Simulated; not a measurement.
Start of a relaxation of AlP/ZnS (001) superlattice on ZnS, mixed-cation interfaces in a 2x1 pattern:

```yaml
crystal:
  lattice:
    - [7.69859, 0.00000, 0.00000]
    - [0.00000, 3.84930, 0.00000]
    - [0.00000, 0.00000, 32.96565]
  atoms:
    - { symbol: Zn, position: [0.00000, 0.00000, 0.00000] }
    - { symbol: Al, position: [0.50000, 0.00000, 0.00000] }
    - { symbol: P, position: [0.25000, 0.00000, 0.04205] }
    - { symbol: P, position: [0.75000, 0.00000, 0.04205] }
    - { symbol: Al, position: [0.25000, 0.50000, 0.08411] }
    - { symbol: Al, position: [0.75000, 0.50000, 0.08411] }
    - { symbol: P, position: [0.00000, 0.50000, 0.12616] }
    - { symbol: P, position: [0.50000, 0.50000, 0.12616] }
    - { symbol: Al, position: [0.00000, 0.00000, 0.16821] }
    - { symbol: Al, position: [0.50000, 0.00000, 0.16821] }
    - { symbol: P, position: [0.25000, 0.00000, 0.21026] }
    - { symbol: P, position: [0.75000, 0.00000, 0.21026] }
    - { symbol: Al, position: [0.25000, 0.50000, 0.25232] }
    - { symbol: Al, position: [0.75000, 0.50000, 0.25232] }
    - { symbol: P, position: [0.00000, 0.50000, 0.29437] }
    - { symbol: P, position: [0.50000, 0.50000, 0.29437] }
    - { symbol: Al, position: [0.00000, 0.00000, 0.33642] }
    - { symbol: Al, position: [0.50000, 0.00000, 0.33642] }
    - { symbol: P, position: [0.25000, 0.00000, 0.37848] }
    - { symbol: P, position: [0.75000, 0.00000, 0.37848] }
    - { symbol: Al, position: [0.25000, 0.50000, 0.42053] }
    - { symbol: Al, position: [0.75000, 0.50000, 0.42053] }
    - { symbol: P, position: [0.00000, 0.50000, 0.46258] }
    - { symbol: P, position: [0.50000, 0.50000, 0.46258] }
    - { symbol: Zn, position: [0.00000, 0.00000, 0.50464] }
    - { symbol: Al, position: [0.50000, 0.00000, 0.50464] }
    - { symbol: S, position: [0.25000, 0.00000, 0.54592] }
    - { symbol: S, position: [0.75000, 0.00000, 0.54592] }
    - { symbol: Zn, position: [0.25000, 0.50000, 0.58720] }
    - { symbol: Zn, position: [0.75000, 0.50000, 0.58720] }
    - { symbol: S, position: [0.00000, 0.50000, 0.62848] }
    - { symbol: S, position: [0.50000, 0.50000, 0.62848] }
    - { symbol: Zn, position: [0.00000, 0.00000, 0.66976] }
    - { symbol: Zn, position: [0.50000, 0.00000, 0.66976] }
    - { symbol: S, position: [0.25000, 0.00000, 0.71104] }
    - { symbol: S, position: [0.75000, 0.00000, 0.71104] }
    - { symbol: Zn, position: [0.25000, 0.50000, 0.75232] }
    - { symbol: Zn, position: [0.75000, 0.50000, 0.75232] }
    - { symbol: S, position: [0.00000, 0.50000, 0.79360] }
    - { symbol: S, position: [0.50000, 0.50000, 0.79360] }
    - { symbol: Zn, position: [0.00000, 0.00000, 0.83488] }
    - { symbol: Zn, position: [0.50000, 0.00000, 0.83488] }
    - { symbol: S, position: [0.25000, 0.00000, 0.87616] }
    - { symbol: S, position: [0.75000, 0.00000, 0.87616] }
    - { symbol: Zn, position: [0.25000, 0.50000, 0.91744] }
    - { symbol: Zn, position: [0.75000, 0.50000, 0.91744] }
    - { symbol: S, position: [0.00000, 0.50000, 0.95872] }
    - { symbol: S, position: [0.50000, 0.50000, 0.95872] }
```

The numbers are results of PBE (plane waves to 420 eV, PAW), not measurements. No spin–orbit coupling. Its k-point mesh 3×6×1, Fermi–Dirac width 0.01 eV.

Held fixed: cell quantities a, b, angles; free forces relaxed under 0.025 eV/Å.

Question: What does it relax into, and how much energy is released?

Answer: The energy falls by 0.302 eV, and the end has space group Pmm2, which the start had and the run cannot lower.

```yaml
crystal:
  lattice:
    - [7.69859, 0.00000, 0.00000]
    - [0.00000, 3.84930, 0.00000]
    - [0.00000, 0.00000, 33.01046]
  atoms:
    - { symbol: Zn, position: [0.00000, 0.00000, 0.00094] }
    - { symbol: Al, position: [0.50000, 0.00000, 0.00336] }
    - { symbol: P, position: [0.24852, 0.00000, 0.04159] }
    - { symbol: P, position: [0.75148, 0.00000, 0.04159] }
    - { symbol: Al, position: [0.25286, 0.50000, 0.08371] }
    - { symbol: Al, position: [0.74714, 0.50000, 0.08371] }
    - { symbol: P, position: [0.00000, 0.50000, 0.12517] }
    - { symbol: P, position: [0.50000, 0.50000, 0.12655] }
    - { symbol: Al, position: [0.00000, 0.00000, 0.16749] }
    - { symbol: Al, position: [0.50000, 0.00000, 0.16853] }
    - { symbol: P, position: [0.24862, 0.00000, 0.21016] }
    - { symbol: P, position: [0.75138, 0.00000, 0.21016] }
    - { symbol: Al, position: [0.24884, 0.50000, 0.25233] }
    - { symbol: Al, position: [0.75116, 0.50000, 0.25233] }
    - { symbol: P, position: [0.00000, 0.50000, 0.29490] }
    - { symbol: P, position: [0.50000, 0.50000, 0.29406] }
    - { symbol: Al, position: [0.00000, 0.00000, 0.33714] }
    - { symbol: Al, position: [0.50000, 0.00000, 0.33615] }
    - { symbol: P, position: [0.25225, 0.00000, 0.37878] }
    - { symbol: P, position: [0.74775, 0.00000, 0.37878] }
    - { symbol: Al, position: [0.24562, 0.50000, 0.42091] }
    - { symbol: Al, position: [0.75438, 0.50000, 0.42091] }
    - { symbol: P, position: [0.00000, 0.50000, 0.46264] }
    - { symbol: P, position: [0.50000, 0.50000, 0.46358] }
    - { symbol: Zn, position: [0.00000, 0.00000, 0.50009] }
    - { symbol: Al, position: [0.50000, 0.00000, 0.50466] }
    - { symbol: S, position: [0.25517, 0.00000, 0.54614] }
    - { symbol: S, position: [0.74483, 0.00000, 0.54614] }
    - { symbol: Zn, position: [0.25477, 0.50000, 0.58737] }
    - { symbol: Zn, position: [0.74523, 0.50000, 0.58737] }
    - { symbol: S, position: [0.00000, 0.50000, 0.62739] }
    - { symbol: S, position: [0.50000, 0.50000, 0.62984] }
    - { symbol: Zn, position: [0.00000, 0.00000, 0.66899] }
    - { symbol: Zn, position: [0.50000, 0.00000, 0.67075] }
    - { symbol: S, position: [0.24780, 0.00000, 0.71108] }
    - { symbol: S, position: [0.75220, 0.00000, 0.71108] }
    - { symbol: Zn, position: [0.24841, 0.50000, 0.75231] }
    - { symbol: Zn, position: [0.75159, 0.50000, 0.75231] }
    - { symbol: S, position: [0.00000, 0.50000, 0.79405] }
    - { symbol: S, position: [0.50000, 0.50000, 0.79299] }
    - { symbol: Zn, position: [0.00000, 0.00000, 0.83539] }
    - { symbol: Zn, position: [0.50000, 0.00000, 0.83412] }
    - { symbol: S, position: [0.25275, 0.00000, 0.87598] }
    - { symbol: S, position: [0.74725, 0.00000, 0.87598] }
    - { symbol: Zn, position: [0.24386, 0.50000, 0.91719] }
    - { symbol: Zn, position: [0.75614, 0.50000, 0.91719] }
    - { symbol: S, position: [0.00000, 0.50000, 0.95773] }
    - { symbol: S, position: [0.50000, 0.50000, 0.95970] }
```
